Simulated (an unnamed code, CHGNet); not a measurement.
For ZrSiO4 (I4₁/amd, No. 141), the machine-learned potential CHGNet 0.3.0 (trained on PBE and PBE+U data) gives:

| Item | Value |
|---|---|
| equilibrium lattice constant a | 6.706 Å |
| lattice parameter c | 6.042 Å |

Q: What does r²SCAN-D4 (PAW; the unnamed code) give for the same quantities?

A: 
- lattice constant a: 6.610 Å (decreases by 1.4 %)
- lattice parameter c: 5.981 Å (drops by 1.0 %)

Changes are worked out from the printed values.

Unless a cell is named, each level is at its own relaxed cell (CHGNet 0.3.0 11.32, r²SCAN-D4 10.89 Å³/atom).

The unnamed code's density-functional and Hartree–Fock values are scalar-relativistic unless marked +SOC, with PAW data made under PBE.
